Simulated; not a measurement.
CaO under load (space group R-3m), the program with PBE, rigid bands. Condition of this run: biaxial stress in (111) of 2.2 GPa (compression positive) (the target of the relaxation). Band gap 3.63 eV, N_c = 3.89e19 cm⁻³ and N_v = 1.06e20 cm⁻³ at 300 K, conductivity masses of 0.564 mₑ (electrons) and 1.41 mₑ (holes). Take k_BT = 0.02585 eV.

Q: What thermal injection velocity √(2k_BT/πm) limits a ballistic channel?

A: 7.16e6 cm/s for electrons and 4.53e6 cm/s for holes, a ratio of √(m_h/m_e) = 1.58, for dilute carriers.

Q: Find the intrinsic carrier density and the intrinsic Fermi level.

A: n_i = √(N_c N_v) exp(−E_g/2k_BT) = 6.42e19 × exp(−70.21) = 2.1e-11 cm⁻³. The level lies (k_BT/2) ln(N_v/N_c) = 13 meV from mid-gap (positive towards the conduction band). Each 0.1 eV added to the gap lowers n_i by a factor of 6.9.

Q: A film of it is 3 nm thick. Estimate the confinement energies in an infinite well.

A: ħ²π²/(2m t²) = 0.376 eV·nm²/(m/mₑ × t²) gives 74.1 meV for electrons and 29.6 meV for holes, so the gap would widen to about 3.73 eV. Finite barriers and nonparabolic bands lower this, and with several valleys or bands the heaviest mass along the normal sets the lowest level, not this average.

Rigid bands with the computed gap; masses take one relaxation time for all states. Spin-orbit coupling is left out; where it splits the top of the valence band, N_v and the p-type Seebeck coefficient come out somewhat high without it. Geometry: cell and atoms relaxed with PBEsol.
